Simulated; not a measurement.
Structure of liquid or glassy (it is in mid-quench) silicon (Si$_{72}$) (periodic cell): The frame is taken from the quench, at a set temperature of 1377 K (mean kinetic temperature of the ramp that ends there 1412 K), run with the CHGNet potential and a short-range wall. The volume is set by the preparation, not predicted. It is a model cell: composition and starting density were chosen by hand, and all elements were melted together. Levels lie close to the Fermi energy in this frame, and no moments were tried. The stretch lasted under a few ps.

```xyz
72
Lattice="11.2857 0.0000 0.0000 0.0000 11.2857 0.0000 0.0000 0.0000 11.2857" Properties=species:S:1:pos:R:3 pbc="T T T"
Si     4.2710     8.8142     5.5365
Si     4.1341     1.7206     5.5890
Si     4.9880     1.2718     8.0875
Si     1.7837     5.6546     0.2165
Si     2.6971     5.9341     2.7131
Si     0.0125     5.0082     8.7430
Si     7.0509     5.6668     8.9006
Si    10.5724     6.4185    10.4476
Si     2.8176     7.8862     0.5632
Si     2.8364     0.1835     3.9930
Si     2.3275     5.9419     8.9321
Si     5.9691     7.5595     1.1188
Si     8.9309     3.3142     2.4431
Si     7.2267     4.3502     4.3229
Si     7.4319     1.4207     7.3357
Si    11.1049    10.5131     8.6006
Si     8.7523     7.0440     8.4485
Si     5.5584     8.9853     3.5261
Si    10.3653     7.8887     1.0970
Si     1.7010     1.2269    11.1423
Si     0.1517     2.2014     6.6390
Si     8.0664     6.4891     1.7160
Si     1.9892    10.5239     1.1481
Si     0.7984     8.4578    10.9509
Si     6.8871     1.2280    10.2929
Si     4.2796     3.9153     4.3502
Si     6.4332     2.4757     5.2421
Si    10.1895    10.1176    11.1141
Si     1.3389     5.9385     5.8214
Si     7.0321     9.9087     5.3592
Si     9.9895     1.5706     8.7080
Si     7.5868     1.1501     3.0825
Si     3.6958     9.9261     9.6174
Si     1.3945     2.8669     9.3196
Si     6.2214     3.5305    10.6693
Si     6.4926     7.8803     7.8157
Si     0.1270     5.4350     1.8002
Si     8.4288     4.8200     6.3207
Si     2.1542     0.1005     8.3750
Si     0.9265     4.5874     3.8516
Si     2.8394     2.5334     7.3239
Si     8.5437     0.6676     5.2979
Si     6.3249     6.1802     4.9852
Si     7.4426    10.7656     8.5363
Si     2.5218     3.2205     2.7486
Si     5.2326     7.2138    10.0782
Si     0.0024     2.5109     3.9296
Si     4.2826     5.2282    10.0172
Si    10.4043    10.3508     6.0344
Si     6.9775     4.4886     1.5140
Si     4.0049     4.5406     7.7818
Si     9.3722     4.8720     0.2636
Si     3.8707     6.2556     5.7496
Si     4.4418     9.6664     0.5227
Si     3.3254     3.0487    11.1405
Si     7.9847     7.3866     6.0451
Si    10.8238     4.7383     6.1343
Si     0.1704     9.7190     2.5752
Si     0.6392    11.2627     4.5254
Si     2.0435     9.1416     7.2734
Si     7.2890     9.5534     0.1044
Si     9.6178     9.0546     4.0135
Si    10.7297     1.7365     1.5233
Si     5.4442    10.0139     7.5924
Si     4.6193     0.5999    10.9130
Si    10.8539     2.8901    10.8413
Si     9.7254    11.0052     1.8920
Si     2.8340    10.9597     6.1846
Si     8.2684     3.3400     9.3679
Si     4.9672    10.8839     2.3672
Si     7.5330    10.0508     3.0027
Si     6.2783     4.5796     6.8690
```

The numbers are results of PBE, scalar-relativistic without spin-orbit coupling (plane waves to 420 eV, PAW), not measurements. Sampling: one k-point at (1/4, 1/4, 1/4); Fermi-Dirac width 0.1 eV; no spin polarisation. One k-point is coarse where levels lie close to the Fermi energy, as here: forces can move by some tenths of an eV/Å on a denser mesh.

Task: What static pressure (without the ions' kinetic part) does the frame have on this sampling and cutoff?

Result: -12.7 kbar

Task: Give the DFT forces beside those of the CHGNet potential, and the mean absolute difference of the components.

Result: 
```csv
atom,Fx,Fy,Fz,Fx CHGNet,Fy CHGNet,Fz CHGNet
Si1,-0.41,0.24,0.87,-0.32,0.11,0.81
Si2,0.03,-0.10,-0.92,0.30,-0.15,-0.78
Si3,0.07,-0.33,0.28,0.28,-0.24,0.17
Si4,1.09,-0.14,-0.77,0.90,0.07,-0.70
Si5,0.12,-0.16,-0.33,0.16,-0.17,-0.39
Si6,0.60,-0.55,-0.98,1.02,-0.79,-1.18
Si7,-1.26,-1.20,0.53,-0.99,-1.16,0.85
Si8,0.40,1.54,-1.20,0.35,1.56,-0.98
Si9,0.62,-0.33,0.47,0.62,-0.39,0.68
Si10,1.72,0.85,-1.95,1.86,0.61,-1.44
Si11,-1.48,0.64,-0.34,-1.03,0.07,-0.35
Si12,0.41,0.41,-0.33,0.39,0.53,-0.15
Si13,-0.31,-0.72,0.34,-0.22,-0.65,0.16
Si14,1.48,-1.51,-2.64,1.60,-1.37,-2.13
Si15,0.36,1.66,-0.15,0.42,1.33,-0.11
Si16,-0.33,0.14,-0.26,-0.09,0.52,-0.32
Si17,1.36,0.74,-0.16,1.26,0.74,-0.16
Si18,-0.48,-1.61,0.24,-0.41,-0.99,0.17
Si19,-0.88,-0.53,1.28,-0.70,-0.39,1.20
Si20,-0.24,-0.07,0.18,-0.43,-0.05,0.38
Si21,0.33,0.62,0.07,0.12,0.79,0.14
Si22,0.41,1.02,0.10,0.35,0.86,-0.26
Si23,0.41,-0.50,-0.06,0.32,-0.58,-0.18
Si24,0.12,0.60,-1.37,-0.43,0.67,-1.03
Si25,-0.13,-0.55,-0.13,0.12,-0.48,-0.07
Si26,-0.28,0.49,-0.17,-0.17,0.21,0.00
Si27,-0.64,-1.64,0.27,-0.53,-1.63,0.43
Si28,-0.26,-0.72,-1.29,0.04,-0.71,-1.14
Si29,1.48,0.99,-0.27,1.94,1.14,-0.46
Si30,0.14,-0.36,1.06,0.03,-0.52,0.55
Si31,0.38,0.09,-0.19,0.32,0.03,-0.19
Si32,0.17,0.97,0.58,0.21,0.69,0.40
Si33,0.04,-0.46,-1.64,0.13,0.29,-1.41
Si34,0.21,0.28,-0.04,0.15,0.51,-0.26
Si35,-0.74,0.26,0.18,-0.35,0.66,0.18
Si36,-0.39,0.09,0.86,-0.50,0.07,0.86
Si37,-1.29,0.52,-0.15,-1.08,0.58,0.14
Si38,2.17,0.68,0.15,2.34,0.72,-0.31
Si39,-0.52,0.69,1.23,-0.52,0.17,0.81
Si40,-0.14,1.21,0.46,0.25,0.98,0.06
Si41,-0.99,-0.16,0.41,-1.02,-0.07,0.26
Si42,0.28,-0.52,0.24,0.06,-0.50,0.24
Si43,-1.90,2.23,0.49,-2.21,2.05,0.35
Si44,0.88,-0.65,1.48,0.33,-0.45,1.08
Si45,1.05,-0.11,-0.68,0.48,0.07,-0.06
Si46,0.90,1.36,-0.09,1.41,1.59,-0.22
Si47,-0.48,-1.59,-0.33,-0.42,-1.75,-0.05
Si48,0.07,-2.10,0.69,-0.15,-2.40,0.66
Si49,-0.55,0.18,0.24,-0.47,0.25,0.31
Si50,-0.17,-0.86,-0.25,-0.11,-0.99,0.00
Si51,-0.08,0.32,-1.00,-0.22,0.68,-0.81
Si52,-0.90,-1.44,0.77,-0.72,-1.32,0.66
Si53,0.23,-0.66,0.05,0.25,-0.60,0.13
Si54,0.07,-1.20,0.59,0.18,-0.64,-0.07
Si55,0.12,-0.20,0.46,0.14,-0.14,0.09
Si56,1.19,1.02,-0.52,0.89,1.04,-0.11
Si57,-1.13,-1.31,1.48,-1.30,-2.01,1.72
Si58,1.02,-0.53,0.58,0.80,-0.52,0.48
Si59,-0.34,0.72,-0.04,-0.89,0.72,-0.32
Si60,-0.51,-1.62,0.79,-0.47,-0.96,0.77
Si61,-0.12,0.23,0.24,-0.09,-0.08,0.10
Si62,-0.83,-0.38,0.95,-0.54,-0.08,0.53
Si63,0.60,0.57,1.09,0.48,0.74,0.96
Si64,-1.34,-0.17,-0.34,-0.96,-0.12,-0.19
Si65,0.16,1.59,-0.30,-0.31,0.67,-0.37
Si66,-0.68,0.35,-0.66,-0.66,0.05,-0.93
Si67,-1.34,0.58,0.60,-1.54,0.45,0.42
Si68,0.77,-0.17,-0.38,0.65,-0.15,-0.45
Si69,0.42,-0.14,-0.43,0.12,0.02,0.03
Si70,-0.56,1.77,0.61,-0.52,1.35,0.83
Si71,1.26,0.00,-1.43,1.23,0.02,-0.80
Si72,-1.44,-0.35,0.90,-2.09,-0.56,0.82
```
(forces in eV/Å)
Mean absolute difference 0.200 eV/Å against an r.m.s. DFT component of 0.84 eV/Å.
